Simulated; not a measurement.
**Response to strain in W**

The reference is W in the bcc (W type) structure (space group Im-3m, No. 229; relaxed with 0.1 eV smearing).

```
CELL_PARAMETERS angstrom
     -1.59197     1.59197     1.59197
      1.59197    -1.59197     1.59197
      1.59197     1.59197    -1.59197
ATOMIC_POSITIONS crystal
  W  0.00000 0.00000 0.00000
```

Cartesian axes are those of the cell as printed.

Strains are applied to the cell and any free atomic positions relax; under biaxial strain the out-of-plane vector relaxes too; under stress the whole cell relaxes.

Level of theory: PBE, PAW, 420 eV (no spin-orbit coupling), earlier PAW set.

Notes on the quantities. energy relative to the base: free energy F; pressure: mean of the normal stresses, compression positive.

```tsv
change	energy relative to the base	pressure	volume per atom
base	0 meV/atom	0.0 GPa	16.14 Å³
biaxial strain −2.27 %, plane normal [001], relaxed out of plane	+30 meV/atom	8.8 GPa	15.71 Å³
biaxial strain +1.11 %, plane normal [110], relaxed out of plane	(withheld)	(withheld)	(withheld)
isotropic strain −1.28 %	+23 meV/atom	12.7 GPa	15.53 Å³
tensor shear ε_xz = +0.86 %	+2.1 meV/atom	0.1 GPa	16.14 Å³
uniaxial stress, 5 GPa compression along z	+3.0 meV/atom	–	16.05 Å³
```

### Question
Some entries are withheld; estimate them.

### Answer

- biaxial strain +1.11 %, plane normal [110], relaxed out of plane, energy relative to the base: +6.3 meV/atom
- biaxial strain +1.11 %, plane normal [110], relaxed out of plane, pressure: -3.7 GPa
- biaxial strain +1.11 %, plane normal [110], relaxed out of plane, volume per atom: 16.35 Å³

Stability under load was not tested beyond the relaxation. All final runs are without spin polarisation.
